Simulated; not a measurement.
Cubic perovskite SrVO₃ was calculated with LDA (PAW).

Numerical settings: plane-wave cutoff 520 eV, 18×18×18 k mesh, Fermi–Dirac smearing of 0.046 eV width, no spin polarisation, scalar-relativistic PAW data made under PBE.

Computed at the level's own relaxed cell.

Hill averages of the elastic tensor: K = 218.1 GPa, G = 126.5 GPa. Volume 10.742 Å³/atom, mean atomic mass 37.312 u.

**Question.** Work out the density, the sound velocities of a polycrystal and the elastic Debye temperature, and Pugh's ratio at this level.

**Answer.** ρ = 1.66054 × 37.312/10.742 = 5.768 g/cm³. v_l = √[(K + 4G/3)/ρ] = 8.189 km/s and v_t = √(G/ρ) = 4.683 km/s. The mean follows from 3/v_m³ = 1/v_l³ + 2/v_t³: v_m = 5.203 km/s. Θ_D = (ħ/k_B) v_m (6π²/V)^(1/3) = 76.38 K Å s/km × 5.203 × 1.7665 Å⁻¹ = 702 K, counting all atoms of the cell. K/G = 1.72, to be set beside Pugh's rough bound of 1.75 between brittle and ductile metals.

Note: the relaxation could not lower the start's symmetry, so the cell can be a saddle point above a distorted one.
